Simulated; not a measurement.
Input:

```yaml
crystal:
  lattice:
    - [0.00000, 2.38174, 2.38174]
    - [2.38174, 0.00000, 2.38174]
    - [2.38174, 2.38174, 0.00000]
  atoms:
    - { symbol: N, position: [0.00000, 0.00000, 0.00000] }
    - { symbol: Zr, position: [0.50000, 0.50000, 0.50000] }
```

No spin polarisation.

Level of theory: plane-wave PAW DFT at the r2SCAN level (unnamed code 500 eV), without spin-orbit coupling. k-mesh 22×22×22 (Γ-centred); smearing 0.1 eV (Fermi–Dirac).

Task: Predict the pressure.

Result: -23.3 GPa.

Task: Predict the band gap.

Result: Zero.

Task: What is the computed space group?

Result: Fm-3m (No. 225).

The cells carry an imposed strain or load. No phonon test of stability was made. The final runs are not spin-polarised. The cell was made from ZrN in the rock salt structure (space group Fm-3m, No. 225) by this change: isotropic strain +3.86 %.
